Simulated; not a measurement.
PtAs2 with two functionals, isotropic strain +5.96 %

Consider PtAs2 (space group Pa-3, No. 205; a = 6.058 Å).

(Cell as relaxed with PBE.)

Levels (PAW, earlier PAW set): PBE (420 eV, no SOC); PBEsol (420 eV, no spin-orbit coupling).

Each level relaxes its own structure.

| base | PBE | PBEsol |
|---|---|---|
| volume per atom | 18.53 Å³ | 17.82 Å³ |
| lattice parameter a | 6.058 Å | 5.980 Å |

Now apply this change: an isotropic linear strain of +5.96 %; the atoms relax in the strained cell.

| quantity | PBE | PBEsol |
|---|---|---|
| pressure | -14.9 GPa | [?] |
| energy relative to the base (free energy F) | +195 meV/atom | [?] |
| largest internal atomic displacement | 0.021 Å | [?] |

Problem. Given the PBE results, estimate those of PBEsol.

Solution. 
- pressure, PBEsol: -17.1 GPa
- energy relative to the base (free energy F), PBEsol: +0.216 eV/atom
- largest internal atomic displacement, PBEsol: 0.017 Å

PBE's pressure lies 2.2 GPa above PBEsol's; PBE's energy relative to the base lies 21 meV/atom below PBEsol's. Neither level is exact; PBEsol is the comparison here, not a measurement.

The mesh was chosen for an insulator and is coarse for the gapless case. Stability against distortions was not tested. The final runs are not spin-polarised.
